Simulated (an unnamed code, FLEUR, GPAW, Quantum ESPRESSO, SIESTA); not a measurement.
## Code comparison for MgTi₂ (Cmcm, 6 atoms in the cell)

Self-consistent single point, at a second geometry (lattice scaled by 0.98). First geometry:

```
CELL_PARAMETERS angstrom
      1.50723    -8.13128     0.00000
      1.50723     8.13128     0.00000
      0.00000     0.00000     4.90289
ATOMIC_POSITIONS crystal
  Mg 0.78232 0.21768 0.25000
  Mg 0.21768 0.78232 0.75000
  Ti 0.09964 0.90036 0.25000
  Ti 0.90036 0.09964 0.75000
  Ti 0.45006 0.54994 0.25000
  Ti 0.54994 0.45006 0.75000
```

Shared settings, as the unnamed code writes them: kpoints.mp_grid.grid = 5 5 3; scf.occupations.method = gaussian; scf.occupations.width = 0.2 eV. Potentials and cutoffs stand in the table.

```
code                                                                                                                                 model  ΔF from the first geometry (meV/atom)  pressure (GPa)  largest force (eV/Å)         cutoff
----------------  ------------------------------------------------------------------------------------------------------------------------  -------------------------------------  --------------  --------------------  -------------
FLEUR                                                     LDA (Vosko-Wilk-Nusair), all-electron FLAPW (FLEUR), scalar-relativistic valence                                      –               –                 0.247  Kmax 4 1/bohr
GPAW                                                                         LDA (Perdew-Wang 92), GPAW PAW datasets LDA (gpaw-data 1.0.1)                                  -56.7           -5.91                 0.256         800 eV
Quantum ESPRESSO                                                                       LDA (PZ), GBRV 1.5 ultrasoft (LDA) pseudopotentials                                  -57.9           -5.93                 0.271          50 Ry
unnamed                                                                                                LDA (PW92), PAW files made with PBE                                  -58.3           -5.95                 0.277        default
SIESTA            LDA PW92, numerical atomic orbitals DZP, PseudoDojo LDA standard norm-conserving potentials (rewritten from UPF to PSML)                                  -54.6           -5.38                 0.519    grid 350 Ry
```

Size of the force on each atom (eV/Å): Sizes of forces hide their directions.

```csv
code,Mg1,Mg2,Ti3,Ti4,Ti5,Ti6
FLEUR,0.093,0.093,0.247,0.247,0.199,0.199
GPAW,0.091,0.091,0.256,0.256,0.216,0.216
Quantum ESPRESSO,0.094,0.094,0.271,0.271,0.225,0.225
unnamed code,0.095,0.095,0.277,0.277,0.229,0.229
SIESTA,0.110,0.110,0.519,0.519,0.410,0.410
```

A dash marks a value that a program does not give, or that is left out as unsure.

On the unnamed code's run: spin polarisation is off.

The spread over the programs that give each value: ΔF from the first geometry within 3.7 meV/atom; pressure within 0.57 GPa; largest force within 0.272 eV/Å.

SIESTA uses small atom-centred bases, whose incompleteness enters pressures, forces and empty levels differently from a plane-wave cutoff. FLEUR treats all electrons, but the usual bases taken here (sphere radii, linearisation, local orbitals, empty states) were not tested for convergence, so the values are no reference for the others. The unnamed code's pressure is given at a fixed set of plane waves, as the other plane-wave codes print theirs. The same LDA comes in different parametrisations, which differ slightly. SIESTA's forces on the Ti atoms are far larger than those of the other programs, which lie close together.

The shared mesh is coarse (it stands for a supercell whose shortest vector is 14 Å), so the values are not converged in it.

The starting cell comes from a database of computed structures (which also holds hypothetical and non-ambient phases and stackings), without a prior relaxation at this level. Its lattice was rescaled by a random factor within 2.5 % of one. For this run, on top of that: lattice scaled by 0.98.

Left out of this page: Elk (not drawn, or without a comparable value).

Keys are those of the unnamed code.
